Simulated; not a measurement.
Input of the mobility step, LDA, finite-displacement electron-phonon coupling, linearised Boltzmann equation, Si (Fd-3m).

Input:
```
crystal:
  lattice:
    - [0.0, 2.700994642, 2.700994642]
    - [2.700994642, 0.0, 2.700994642]
    - [2.700994642, 2.700994642, 0.0]
  atoms:
    - { symbol: Si, position: [0.0, 0.0, 0.0] }
    - { symbol: Si, position: [0.25, 0.25, 0.25] }
kpoints:
  mp_grid: { grid: [8, 8, 8] }
hamiltonian:
  xc: lda
  pseudopotentials: { kind: paw }
scf:
  occupations: { method: fixed }
phonons:
  supercell: [4, 4, 4]
  carrier_mobility: { temperatures: [150, 200, 250, 300, 350, 400, 500, 600] }
```

An excerpt of its output:

```
--- Carrier mobility (electrons): potentials and phonons of a 4×4×4 supercell ---
  scattering by the run's harmonic phonons alone; scattering by impurities, by other carriers and their screening is left out, and so is spin–orbit coupling
  band edge at 6.6619 eV
  valley at (0.0000 0.4200 0.4200), 6 points alike, 0.00 meV above the edge
  a displaced site's charge and quadrupole, each over the dielectric constant: up to 0.000 e and 0.529 e·Å; the charges' sum missed by 0.098 e
  the run chose the mesh 100×100×100 (1.5 steps from a valley's bottom to the thermal energy of 150 K, as the couplings on a denser one leave too little of the memory); type phonons.carrier_mobility.mesh for another
  mobility, cm²/(V·s), of a tensor a third of its trace; what the velocities' spread within the cells of the mesh adds; mean energy transported, in kT; Lorenz number, in (k/e)²:
           mesh  steps/k_T     T (K)         cm⁻³     solution         MRTA        SERTA  in cells    energy    Lorenz
    100×100×100       1.46    150.00          few     7.1594e3     7.1306e3     6.8649e3    7.89 %     1.806     1.367
    100×100×100       1.69    200.00          few     3.8287e3     3.8171e3     3.6906e3    6.04 %     1.731     1.242
    100×100×100       1.89    250.00          few     2.3056e3     2.3003e3     2.2330e3    4.96 %     1.679     1.222
    100×100×100       2.07    300.00          few     1.5164e3     1.5136e3     1.4741e3    4.26 %     1.645     1.243
    100×100×100       2.23    350.00          few     1.0640e3     1.0624e3     1.0374e3    3.76 %     1.623     1.277
    100×100×100       2.39    400.00          few     7.8351e2     7.8254e2     7.6572e2    3.39 %     1.609     1.317
    100×100×100       2.67    500.00          few     4.7080e2     4.7036e2     4.6177e2    2.86 %     1.597     1.401
    100×100×100       2.92    600.00          few     3.1136e2     3.1113e2     3.0623e2    2.50 %     1.598     1.485
       50×50×50       0.73    150.00          few     7.5931e3     7.5626e3     7.4836e3   30.86 %     1.740     1.368
       50×50×50       0.84    200.00          few     3.9447e3     3.9326e3     3.8877e3   23.98 %     1.698     1.247
       50×50×50       0.94    250.00          few     2.3469e3     2.3414e3     2.3151e3   19.89 %     1.660     1.228
       50×50×50       1.03    300.00          few     1.5347e3     1.5319e3     1.5154e3   17.15 %     1.634     1.249
       50×50×50       1.12    350.00          few     1.0739e3     1.0723e3     1.0613e3   15.18 %     1.616     1.283
       50×50×50       1.19    400.00          few     7.8960e2     7.8860e2     7.8089e2   13.68 %     1.605     1.321
       50×50×50       1.33    500.00          few     4.7377e2     4.7332e2     4.6917e2   11.55 %     1.595     1.404
       50×50×50       1.46    600.00          few     3.1319e2     3.1295e2     3.1051e2   10.09 %     1.597     1.486
  SERTA leaves out what is scattered into a state
  not converged in the mesh: from the mesh of half the divisions the mobility moves by up to 6.06 %; 7.9 % of it stand in the velocities' spread within the cells; MRTA moves by up to 6.06 %
  the changes of the potential over all sites missed a rigid shift's by 0.01 % (the site terms' by 0.32 %)
  the long waves of the potentials, up to 0.504 1/Å, are read off 3 elongated supercells
  the phonons are corrected at the wavevectors of the elongated supercells: the repeat alone misses a frequency there by up to 8.87 %, and what leaves one of them out by up to 5.85 %
```

Scattering by harmonic phonons alone: no impurities, screening or carrier-carrier scattering, bands fixed at 0 K. From a coarser fine mesh the values given move by up to 6 %. The mesh was bound by memory.
